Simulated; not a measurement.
Most stable of the computed structures of the (100) surface of germanium (Ge plane on top) against the chemical potentials. Δμ(H) counts from half an H2 molecule at 0 K. Candidates: p(2x1) symmetric dimers; 1x1 symmetric dihydride; p(2x2) alternately buckled dimers; c(4x2) alternately buckled dimers; 2x1 dimers with one H each; 2x1 monohydride; p(2x1) buckled dimers; 1x1 canted dihydride; 3x1 monohydride and dihydride rows; ideal bulk-terminated 1x1. Reservoirs: Ge: germanium. These are constructed structures in small cells; real faces may alloy, dewet or reconstruct in larger ones, and not all known structures of the face are among them. The c(4x2) and p(2x2) orders of buckled dimers are nearly degenerate, so which of the two is lower is delicate. Slabs of about 11 Å, Fermi-Dirac smearing of 0.025 eV. Bottom of the slabs: dihydride, held. Relaxed from the named starts with such symmetry as they have, on meshes of like density; energies extrapolated to zero smearing; spin only where a row says so; no spin-orbit coupling, no U. Brackets mark spin-polarised runs, whose order is one that fits the cell.

Calculation: PBE (plane waves to 420 eV, PAW).

```json
[
 {"Δμ(H) (eV)": "-2.0", "lowest structure": "c(4x2) alternately buckled dimers"},
 {"Δμ(H) (eV)": "-1.5", "lowest structure": "c(4x2) alternately buckled dimers"},
 {"Δμ(H) (eV)": "-1.0", "lowest structure": "c(4x2) alternately buckled dimers"},
 {"Δμ(H) (eV)": "-0.5", "lowest structure": "c(4x2) alternately buckled dimers"},
 {"Δμ(H) (eV)": "0.0", "lowest structure": "(withheld)"}
]
```

Task: What belongs in the gap?

Result: 
- 0.0, lowest structure: 2x1 monohydride
